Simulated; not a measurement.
```
CELL_PARAMETERS angstrom
      3.00776     0.00000     0.00000
      0.00000     3.00776     0.00000
      0.00000     0.00000    35.43411
ATOMIC_POSITIONS crystal
  Zn 0.00000 0.00000 0.99831
  O  0.50000 0.50000 0.99913
  Zn 0.50000 0.50000 0.06194
  O  0.00000 0.00000 0.06086
  Zn 0.00000 0.00000 0.12432
  O  0.50000 0.50000 0.12381
  Zn 0.50000 0.50000 0.18700
  O  0.00000 0.00000 0.18648
  Zn 0.00000 0.00000 0.24960
  O  0.50000 0.50000 0.24923
  Zn 0.50000 0.50000 0.31221
  O  0.00000 0.00000 0.31195
  Zn 0.00000 0.00000 0.37480
  O  0.50000 0.50000 0.37468
  Zn 0.50000 0.50000 0.43739
  O  0.00000 0.00000 0.43739
  Zn 0.00000 0.00000 0.49999
  O  0.50000 0.50000 0.50011
  Zn 0.50000 0.50000 0.56258
  O  0.00000 0.00000 0.56283
  Zn 0.00000 0.00000 0.62519
  O  0.50000 0.50000 0.62556
  Zn 0.50000 0.50000 0.68778
  O  0.00000 0.00000 0.68831
  Zn 0.00000 0.00000 0.75046
  O  0.50000 0.50000 0.75098
  Zn 0.50000 0.50000 0.81285
  O  0.00000 0.00000 0.81392
  Zn 0.00000 0.00000 0.87648
  O  0.50000 0.50000 0.87566
  Ti 0.50000 0.50000 0.93739
  C  0.00000 0.00000 0.93739
```

These are PBE (plane waves to 420 eV, PAW) values and carry that method's errors. No spin–orbit coupling; the runs are not spin-polarised. Its k-point mesh 12×12×1, Fermi–Dirac width 0.05 eV.

Question: This cell holds two materials in layers. Name them, and give its main results.

Answer: A (001) superlattice of 15 layers of ZnO and 1 of TiC (both in the rock salt type), in-plane lattice that of MgO; the cell holds Zn15O15Ti1C1 (ZnO held in this type, which need not be the stable form).
```
Quantity                                                                                Value
----------------------------------------------------------------------  ---------------------
strain of bulk ZnO held on this lattice, in plane and along the normal  -1.76 %, then +2.43 %
strain of bulk TiC held on this lattice, in plane and along the normal  -1.83 %, then +0.88 %
```
